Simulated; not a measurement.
For brucite Ca(OH)₂ (model structure), rVV10 (plane waves, PAW) gives:

| Quantity | Result |
|---|---|
| equilibrium lattice constant a | 3.599 Å |
| lattice parameter c | 4.802 Å |

Question: What does HSE06 (plane waves, PAW) give for the same quantities?

Answer: 
- lattice constant a: 3.599 Å (stays essentially unchanged)
- lattice parameter c: 4.987 Å (grows by 3.9 %)

Changes are worked out from the printed values.

Unless a cell is named, each level is at its own relaxed cell (rVV10 10.78, HSE06 11.19 Å³/atom).

The program's density-functional and Hartree–Fock values are scalar-relativistic unless marked +SOC, with PAW data made under PBE.

A model structure was made by putting elements into a prototype or built by hand; here it ended with the formula and space group of a phase in our tables.
